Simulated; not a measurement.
The reference is PbI2 in the CdI2 type structure (space group P-3m1, No. 164; a = 4.4389 Å, c = 6.7413 Å; layered). Axes: x lies along a and z along c of the hexagonal cell.

Perturbation: biaxial strain −0.56 %, plane normal [001], relaxed out of plane (Cartesian); in-plane vectors clamped, the third vector and the atoms free.

Levels (PAW): PBEsol-D3(BJ) (420 eV, scalar-relativistic without spin-orbit coupling); PBEsol+SOC (420 eV, spin-orbit coupling included).

The geometry is relaxed with PBEsol-D3(BJ).

PBEsol-D3(BJ) electron mass: 0.74 mₑ along k, 0.20 mₑ across (at A)
PBEsol-D3(BJ) gap character: direct at A
PBEsol-D3(BJ) band gap: 1.92 eV
PBEsol-D3(BJ) width of the top valence band: 1.36 eV

Q: How does going to PBEsol+SOC change the electron mass, gap character, band gap and width of the top valence band?

A: The electron mass changes from 0.74 mₑ along k, 0.20 mₑ across (at A) to 0.88 mₑ along k, 0.16 mₑ across (at A); the gap character remains direct at A; the band gap decreases by 0.78 eV (1.92 eV → 1.14 eV); the width of the top valence band grows by 0.08 eV, from 1.36 eV to 1.44 eV.

Single points use the geometry relaxed with PBEsol-D3(BJ). Differences between runs with and without spin-orbit coupling are approximate. Spin-orbit coupling, missing from the scalar runs, can matter with I and Pb. Masses are band curvatures over ±0.01 Å⁻¹ around the edge. Along k means along the line from Γ to the band edge. No phonon test of stability was made.
